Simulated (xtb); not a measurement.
xtb 6.7.1, GFN1-xTB: Zn(OH)(nacnac)(dme) (CC1=CC(C)=[N](C)->[Zn]2([OH])([N]1C)<-[O](C)CC[O]->2C), 41 atoms. The geometry is a generated start, not checked to be a minimum at this level.

```yaml
method: GFN1-xTB
"--acc": 1 (default)
"--etemp (K)": 300 (default)
detailed input (--input): "none: ANC optimiser, Lindh (1995) Hessian, microcycle=20, maxdispl=1.0, hlow=0.01 (default)"
basis_functions: 116
valence_electrons: 98
```

Charge 0 and multiplicity 1 are set for this test and not shown to be the ground state.

The structure is relaxed from this start with --opt LEVEL for the levels crude, sloppy, loose, lax, normal, tight, vtight, extreme, once each. Up to the end of the extreme run atoms move by at most 1.5 Å along an axis.

Question: Which level is enough to come within 20 meV of the tightest end point?

Answer: tight: 103 cycles against 152, ending 0.63 meV above.

| level | cycles | energy above the extreme run (meV) | gradient norm (eV/Å) |
|---|---|---|---|
| crude | 5 | 170 | 0.33 |
| sloppy | 16 | 130 | 0.26 |
| loose | 22 | 120 | 0.088 |
| lax | 38 | 88 | 0.12 |
| normal | 47 | 86 | 0.024 |
| tight | 103 | 0.63 | 0.019 |
| vtight | 152 | under 0.01 | 0.0041 |
| extreme | 152 | — | 0.0041 |
